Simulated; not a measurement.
Cl on the 1x1 (0001) surface of hexagonal WC (cut with top plane W), one in a 2x2 cell, started at the site 'top W'

These are PBE (plane waves to 420 eV, PAW) values and carry that method's errors.

Set-up: 29 atoms, 8.4 Å thick at the start under the adsorbate (thin: gaps and levels are the slab's own); mesh 6x6x1; 0.1 eV smearing; dipole correction on; 12 atoms held, the rest relaxed; held to the start's symmetry, so lower structures may exist; no spin, no spin-orbit, no U, no dispersion correction. At the end it is bonded to W. In PBE this state lies 1.05 eV over the lowest of the starts that converged ('bridge W-W (span 2.9 Å)').

adsorption energy against ½ Cl2(g): -1.78 eV
work function of the top face: 5.59 eV
change of the work function: 0.69 eV
change of the step from the bottom to the top vacuum level, against the clean slab: 0.69 eV
energy released by relaxation: 0.43 eV
height of the binding atom over the mean of the host atoms within 0.3 Å of the top one: 2.436 Å
nearest host atoms of the binding atom: W at 2.36 Å, W at 3.82 Å, W at 3.82 Å
largest move of a host atom: 0.09 Å
cost: roughly 11 core-minutes

A negative adsorption energy means that the adsorbate is more stable on the surface than in its reference.
